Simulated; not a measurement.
Unnamed-code run on Cu₃Sn (Fm-3m, 4 atoms in the cell): self-consistent single point.

Level of theory: LDA (PW92), PAW files made with PBE (plane waves; the unnamed code).

```
Cu3Sn
1.0
    0.00000     3.10029     3.10029
    3.10029     0.00000     3.10029
    3.10029     3.10029     0.00000
Cu Sn
3 1
Direct
  0.50000   0.50000   0.50000
  0.75000   0.75000   0.75000
  0.25000   0.25000   0.25000
  0.00000   0.00000   0.00000
```

Reference input (self-consistent single point, DFT, PBEsol, plane waves, PAW files made with PBE): kpoints.mp_grid.grid = 9 9 9; hamiltonian.xc = pbesol; hamiltonian.pseudopotentials = {kind: paw} (an earlier, softer set of the program's PAW files); scf.occupations.method = fermi_dirac; scf.occupations.width = 0.0073 Ry. This run's input differs from it in these lines:

Unnamed-code input:
```diff
@@ -14,3 +14,3 @@
 hamiltonian:
-  xc: pbesol
+  xc: lda
   pseudopotentials: { paw: { folder: ./paw }, kind: paw }
```

The program printed (abridged):

```
SCF iter   1: F=—  HF=-25549.303080 eV  |F-HF|=—  |Δ(HF+E_count)|=         —  Δρ=2.25e-1  dr2=1.91e1  ethr=3.10e-3  ⟨swp⟩=6.5  Hψ=5585  notcnv=0  defer=1
all-band conjugate gradients solve this SCF's bands
preconditioner: auto → Kerker (q_TF=auto, 2.809 Å⁻¹)
SCF iter   2: F=—  HF=-25546.845246 eV  |F-HF|=—  |Δ(HF+E_count)|=    2.46e0  Δρ=6.25e-2  dr2=2.01e0  ethr=3.10e-3  ⟨swp⟩=2.0  Hψ=3149  notcnv=0  defer=35
   [... lines left out ...]
SCF iter   6: F=—  HF=-25546.261649 eV  |F-HF|=—  |Δ(HF+E_count)|=   4.18e-4  Δρ=8.10e-4  dr2=2.32e-4  ethr=2.53e-6  ⟨swp⟩=2.0  Hψ=2173  notcnv=0  defer=45
SCF iter   7: F=—  HF=-25546.261602 eV  |F-HF|=—  |Δ(HF+E_count)|=   4.63e-5  Δρ=1.55e-4  dr2=8.52e-6  ethr=3.27e-7  ⟨swp⟩=2.0  Hψ=1958  notcnv=0  defer=45
SCF iter   8: F=—  HF=-25546.261598 eV  |F-HF|=—  |Δ(HF+E_count)|=   4.38e-6  Δρ=1.72e-5  dr2=9.50e-8  ethr=1.41e-10  ⟨swp⟩=8.9  Hψ=8043  notcnv=0
SCF iter   9: F=-25546.261598 eV  HF=-25546.261598 eV  |F-HF|=5.63e-8  |Δ(HF+E_count)|=   5.58e-8  Δρ=1.19e-5  dr2=5.57e-8  ethr=1.34e-10  ⟨swp⟩=4.3  Hψ=4778  notcnv=0
SCF 1 converged in 9 iterations: F = -25546.261598 eV  dr2 = 5.57e-8
Free energy (F): -25546.261598 eV
Internal energy: -25546.236242 eV  (E = F + TS)
E sigma→0 (E₀):  -25546.248920 eV
Entropy (-TS):   -0.025356 eV (-6.339 meV/atom)
Fermi energy:    14.794287 eV
--- Forces (eV/Å), atoms counted from 1 ---
  atom   1  Cu     0.00000000    -0.00000000    -0.00000000
   [... zero for the other atoms too ...]
--- Stress (GPa, compression-positive) ---
      -11.708519      -0.000000      -0.000000
       -0.000000     -11.708519       0.000000
       -0.000000       0.000000     -11.708519
  P = ⅓ Tr σ = -11.7085 GPa (-117.085 kbar)
  The stress holds the Pulay correction. Without it, at fixed plane waves, as pw.x and ABINIT print it: P = -11.7742 GPa
```

The run converged in 9 iterations. Against the reference run the pressure goes from -7.71 to -11.71 GPa.

The starting cell comes from a database of computed structures (which also holds hypothetical and non-ambient phases and stackings), without a prior relaxation at this level. Its lattice was rescaled by a random factor within 2.5 % of one. Spin polarisation is off. With a pressure of about -12 GPa the cell is away from its equilibrium volume at this level. The unnamed code's pressure includes its estimate of the finite-basis (Pulay) stress.
